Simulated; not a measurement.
```
CELL_PARAMETERS angstrom
      7.93269     0.00000     0.00000
      0.00000     6.86491     0.00000
      0.00000     0.00000     6.52482
ATOMIC_POSITIONS crystal
  Ga 0.00000 0.32590 0.00848
  Ga 0.50000 0.32590 0.00848
  Ga 0.25000 0.84137 0.99326
  Ga 0.75000 0.84137 0.99326
  Ga 0.25000 0.17410 0.50848
  Ga 0.75000 0.17410 0.50848
  Ga 0.50000 0.65863 0.49326
  Ga 0.00000 0.65863 0.49326
  P  0.00000 0.32966 0.37759
  P  0.50000 0.32966 0.37759
  As 0.25000 0.83652 0.37267
  As 0.75000 0.83652 0.37267
  P  0.25000 0.17034 0.87759
  P  0.75000 0.17034 0.87759
  As 0.50000 0.66348 0.87267
  As 0.00000 0.66348 0.87267
```

The mixing enthalpy is taken against the end members in the wurtzite type (which need not be the stable form of GaP and GaAs), relaxed in the same cell and mesh.

Methods: PBE (plane waves to 420 eV, PAW); HSE06 (plane waves to 420 eV, PAW). Geometries and values that name no level are of the first. Scalar-relativistic, without spin–orbit coupling; PBE gaps are too small against experiment. Its k-point mesh 3×4×4, Fermi–Dirac width 0.01 eV. HSE06 ran on meshes of its own (2×3×3); its edges and gaps are taken over the mesh and over extra points off it, mostly where PBE has its edges.

Q: Give the composition and order of this alloy cell, and its volume, bond lengths, mixing enthalpy and gap.

A: A 16-atom cell of Ga(P,As) started in the wurtzite structure, site fractions P 0.500, As 0.500, short-range order 0.00 among the nearest mixed sites of the first mixed sublattice (0 is random, a negative value favours unlike neighbours), space group Pmn2_1 at the end, an ordered arrangement that its symmetry holds.
* **volume per atom**: 22.21 Å³
* **Ga–P bonds (within 1.22 times the sum of covalent radii)**: 2.402 Å on average, from 2.381 to 2.409 (16)
* **As–Ga bonds (within 1.22 times the sum of covalent radii)**: 2.468 Å on average, from 2.458 to 2.481 (16)
* **mixing enthalpy per site of the mixed sublattice**: 16 meV
* **departure of the mean lattice parameter from Vegard's line**: under 0.15 %, inside the noise of the relaxations
* **PBE gap over the mesh and listed points off it**: 0.78 eV
* **HSE06 gap (2×3×3 mesh)**: 1.57 eV
